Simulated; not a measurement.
Input:

End structure of N on the 1x1 (110) surface of 3C silicon carbide (cut with top plane C + Si), one in a 2x2 cell, started at the site 'bridge C-Si (span 3.9 Å)':

```yaml
crystal:
  lattice:
    - [6.19426, 0.00000, 0.00000]
    - [0.00000, 8.76000, 0.00000]
    - [0.00000, 0.00000, 27.00000]
  atoms:
    - { symbol: C, position: [0.00000, 0.36841, 0.35704] }
    - { symbol: C, position: [0.00000, 0.86841, 0.35704] }
    - { symbol: C, position: [0.50000, 0.36841, 0.35704] }
    - { symbol: C, position: [0.50000, 0.86841, 0.35704] }
    - { symbol: Si, position: [0.25000, 0.27125, 0.36602] }
    - { symbol: Si, position: [0.25000, 0.77125, 0.36602] }
    - { symbol: Si, position: [0.75000, 0.27125, 0.36602] }
    - { symbol: Si, position: [0.75000, 0.77125, 0.36602] }
    - { symbol: C, position: [0.25000, 0.11854, 0.41341] }
    - { symbol: C, position: [0.25000, 0.61854, 0.41341] }
    - { symbol: C, position: [0.75000, 0.11854, 0.41341] }
    - { symbol: C, position: [0.75000, 0.61854, 0.41341] }
    - { symbol: Si, position: [0.00000, 0.99658, 0.41191] }
    - { symbol: Si, position: [0.00000, 0.49658, 0.41191] }
    - { symbol: Si, position: [0.50000, 0.99658, 0.41191] }
    - { symbol: Si, position: [0.50000, 0.49658, 0.41191] }
    - { symbol: C, position: [0.00000, 0.37268, 0.47117] }
    - { symbol: C, position: [0.00000, 0.87268, 0.47117] }
    - { symbol: C, position: [0.50000, 0.37268, 0.47117] }
    - { symbol: C, position: [0.50000, 0.87268, 0.47117] }
    - { symbol: Si, position: [0.25000, 0.24764, 0.47189] }
    - { symbol: Si, position: [0.25000, 0.74764, 0.47189] }
    - { symbol: Si, position: [0.75000, 0.24764, 0.47189] }
    - { symbol: Si, position: [0.75000, 0.74764, 0.47189] }
    - { symbol: C, position: [0.25000, 0.11404, 0.52728] }
    - { symbol: C, position: [0.24999, 0.62693, 0.52967] }
    - { symbol: C, position: [0.75002, 0.11832, 0.52832] }
    - { symbol: C, position: [0.74999, 0.62703, 0.53054] }
    - { symbol: Si, position: [0.99736, 0.99290, 0.52887] }
    - { symbol: Si, position: [0.99997, 0.50096, 0.52800] }
    - { symbol: Si, position: [0.50266, 0.99291, 0.52887] }
    - { symbol: Si, position: [0.50001, 0.50096, 0.52799] }
    - { symbol: C, position: [0.99897, 0.36715, 0.58161] }
    - { symbol: C, position: [0.00207, 0.87362, 0.59150] }
    - { symbol: C, position: [0.50086, 0.36707, 0.58161] }
    - { symbol: C, position: [0.49795, 0.87361, 0.59149] }
    - { symbol: Si, position: [0.24988, 0.25106, 0.57981] }
    - { symbol: Si, position: [0.25001, 0.74475, 0.59178] }
    - { symbol: Si, position: [0.74997, 0.24976, 0.58458] }
    - { symbol: Si, position: [0.75005, 0.73779, 0.59336] }
    - { symbol: C, position: [0.24982, 0.16162, 0.64620] }
    - { symbol: C, position: [0.25004, 0.61278, 0.64300] }
    - { symbol: C, position: [0.74991, 0.13683, 0.64412] }
    - { symbol: C, position: [0.75012, 0.56766, 0.64325] }
    - { symbol: Si, position: [0.99885, 0.03884, 0.63653] }
    - { symbol: Si, position: [0.03578, 0.47329, 0.64187] }
    - { symbol: Si, position: [0.50094, 0.03885, 0.63656] }
    - { symbol: Si, position: [0.46452, 0.47354, 0.64180] }
    - { symbol: N, position: [0.24972, 0.31786, 0.66541] }
```

Model: 49-atom slab, 7.7 Å thick at the start under the adsorbate (thin: gaps and levels are the slab's own), 3x3x1 mesh, Fermi-Dirac 0.01 eV, dipole correction, 24 atoms held, the rest relaxed; no symmetry held; spin-polarised, ending with about 1.0 μB a cell; orders that need a larger cell were not tried, no spin-orbit, no U, no dispersion correction. At the end it is bonded to C + 2 Si. In PBE this state lies 0.08 eV over the lowest of the starts that converged ('top C').

A negative adsorption energy means that the adsorbate is more stable on the surface than in its reference.

Task: Give the change of the step from the bottom to the top vacuum level, against the clean slab at the level PBE run with an electronic-structure code.

Result: -0.19 eV

Task: What adsorption energy against ½ N2(g) does PBE give?

Result: 0.80 eV
